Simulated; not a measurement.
Consider Cd in the hcp (Mg type) structure (space group P6_3/mmc, No. 194; a = 3.029 Å, c = 5.759 Å; relaxed with 0.1 eV smearing). Axes: x lies along a and z along c of the hexagonal cell.

Computed with PBE, PAW, 420 eV (spin-orbit coupling left out).

The change: the cell is scaled by 0.9700 in all directions; the atoms relax in the strained cell.

Q: Predict the stress tensor and what it implies for the stiffness.

A: Stress of the strained cell less that of the base (GPa, compression positive):
```
    6.1     0.0     0.0
    0.0     6.1     0.0
    0.0     0.0     3.8
```

Then B = −ΔP/(ΔV/V₀) with ΔV/V₀ = -0.0873 gives secant stiffness values (nonlinear terms included at this strain): B (at held cell shape, above the free-shape value) ≈ 61 GPa.

As a check, the harmonic strain energy −½ V₀ Δσ:ε is 34 meV/atom; the computed energy rise is 30 meV/atom.

Whether these cells are dynamically stable was not tested.
